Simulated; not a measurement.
DFT, PBE, plane waves, the program's default PAW files, spin-polarised: Nd2Si3Ag, supercell, atoms displaced (from the phase in space group 44, mp-1220352) (Si3AgNd2), 6 atoms, spin-polarised from a ferromagnetic start (3 μB on Nd). Basis and mesh were picked for this test and aren't claimed converged.

```yaml
cell: 7.80, 7.80, 7.80 Å; 149.4, 147.8, 45°
distance_to_the_nearest_atom: 2.32 to 3.12 Å
task: single point
k mesh: 4×4×6
hamiltonian.xc: pbe
kind_of_files: paw
scf.occupations.method: fermi_dirac
scf.occupations.width: 0.05 eV
output.forces: true
magnetization.spin_polarized: true
binding of workers (--pin): off
k-point pools (--kpoint-pools): 1
memory maximum (--max-ram): 8GiB
accuracy: medium (default)
basis.precision: auto (default)
basis.xc_grid: 2 (default)
scf.eigensolver.kind: auto (default)
scf.convergence.dr2_threshold: 1e-07 (default)
scf.lower_state_search: light (default)
k-points after symmetry (for each spin): 52
bands_at_the_start: 46
electrons: 59
plane waves at Γ: 2481
cutoff (eV): 420
FFT grid: 30×30×54
symmetry_operations: 1
```

Settings of this run: scf.mixing.algorithm = auto, scf.mixing.preconditioner = none; 4 threads.

```
iteration  dr2 (eV)     Hψ
---------  --------  -----
1            1.50e2  19258
2            1.38e2  25105
3            8.17e0  20394
4            2.90e0  13816
5            7.73e0  14102
6            5.89e0  13864
7            1.76e0   7537
8           5.94e-1   5471
9           1.29e-2   8738
10          3.66e-3   9140
11          7.31e-2   7269
12          2.23e-1  11557
13           2.33e0  19649
14           2.24e1  27239
…                 …      …
48          1.64e-6   7156
49          9.11e-3   7693
50          1.50e-3   6279
51          1.26e-3   7264
52          6.96e-5   5722
53          7.81e-5   6629
54          6.48e-7  14725
55          1.06e-6   8316
…                 …      …
87          5.08e-7  11569
88          1.65e-8   9967
89          2.66e-8  20556
90          3.35e-8  29709
91          8.61e-8  20257
92          9.89e-8  13820
93         2.21e-10  10092
94         2.20e-10  12633
```

It converged after 94 SCF iterations. The residual passes the threshold 32 iterations ahead of the end: the program's stop has further conditions (on the energy's change, on-site and spin residuals, and checks that can put off the close).

Problem. Which change of one setting makes this cycle converge in far fewer steps?

Solution. Several could match; the one computed here: scf.mixing.preconditioner = auto (default) (52 SCF iterations) or scf.mixing.preconditioner = kerker (52 SCF iterations), all else kept. In that run the program took: scf.mixing.algorithm MSR1, scf.eigensolver.kind band_cg, --slots 4. The first change moves the result by: energy 0.0013 meV/atom, forces (largest component) 0.60 meV/Å, magnetization under 0.001 μB/atom, absolute magnetization under 0.001 μB/atom. Counts are of single runs.

Keys are those of the program.
